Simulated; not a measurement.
We look at the formation energy of Mg3SiO (anti-perovskite, Pm-3m) from the elements. Reaction: Si (diamond) + 3 Mg (hcp) + 1/2 O2 (gas) → Mg3SiO (anti-perovskite). A negative value means that the right-hand side lies lower. The value is per atom of the solid.

Mg3SiO (anti-perovskite, Pm-3m), 5 atoms in the cell; this is a structure built by hand that this text hasn't matched to a measured one, k-point mesh 8×8×8 on the run's own vectors.
```xyz
5
Lattice="4.2209 0.0000 0.0000 0.0000 4.2209 0.0000 0.0000 0.0000 4.2209" Properties=species:S:1:pos:R:3 pbc="T T T"
Si     0.0000     0.0000     0.0000
O      2.1104     2.1104     2.1104
Mg     2.1104     2.1104     0.0000
Mg     2.1104     0.0000     2.1104
Mg     0.0000     2.1104     2.1104
```

Si (diamond, Fd-3m), 2 atoms in the cell, k-point mesh 10×10×10 on the run's own vectors. Conventional cell: a = b = c = 5.470 Å, α = β = γ = 90.00°.

Mg (hcp, P6₃/mmc), 2 atoms in the cell, k-point mesh 24×24×12 on the run's own vectors. Conventional cell: a = b = 3.195 Å, c = 5.197 Å, α = β = 90.00°, γ = 120.00°.

An isolated O2 molecule (triplet) in a box of 11 × 11 × 13 Å.

Computed with an electronic-structure code (plane waves, PAW), the program's default PAW set, cutoff 420 eV. The structures are at rest with PBE; other levels are single points on them. HSE06 runs on coarser k-point meshes, mended by the PBE difference between the two meshes. Some cells are metallic or hold partly filled levels, where a hybrid on a coarse mesh is less sure. Neutral cells; Fermi-Dirac smearing of at most 0.10 eV in the solids, energies taken to zero width. The lattices are those relaxed with PBE, so at other levels the solids can be strained, which adds to the spread. A dispersion term (D3(BJ), or D4 for r2SCAN) was computed beside these levels and is taken off wherever the name lacks it. No zero-point or thermal terms. The structures are the rest points that the relaxations reached, not proven lowest.

Task: Give the value at the level PBE.

Result: -0.99 eV/atom, for Si (diamond) + 3 Mg (hcp) + 1/2 O2 (gas) → Mg3SiO (anti-perovskite).

Task: List the value at the remaining levels and say how far they part.

Result: 
| Level | value (eV/atom) | less PBE |
|---|---|---|
| HSE06 | -1.04 | -0.05 |

The levels shown span 0.05 eV/atom, from HSE06 (-1.04) to PBE (-0.99).

The program is an electronic-structure code.
